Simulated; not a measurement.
Consider MnB (space group Pnma, No. 62; a = 5.3605 Å, b = 2.9607 Å, c = 4.0664 Å; ferromagnetic). Axes: x, y, z lie along a, b, c of the conventional cell.

The values are results of an electronic-structure code, PBEsol, PAW, cutoff 420 eV, no spin-orbit coupling, not measurements.

For the base:

The pressure is 0.0 GPa. The shortest interatomic distance is 1.797 Å and the band gap is zero.

One thing is altered: a pure shear with ε_xy = ε_yx = -0.0067, atoms relaxed at fixed cell.

**Question.** Predict the new pressure, energy relative to the base, shortest interatomic distance and band gap.

**Answer.** The pressure (mean of the normal stresses, compression positive) is nearly the same (0.0 GPa against 0.1 GPa); the energy increases by 1.1 meV/atom; the shortest interatomic distance drops by 0.003 Å to 1.794 Å; the band gap stays zero.

Other magnetic orders, which the real material may have, were not ruled out. Without a gap, meshes like the base's 8×15×11 leave anisotropic stresses uncertain by several tenths of a GPa, and small strain energies with them. The cells carry an imposed strain or load. No phonon test of stability was made.
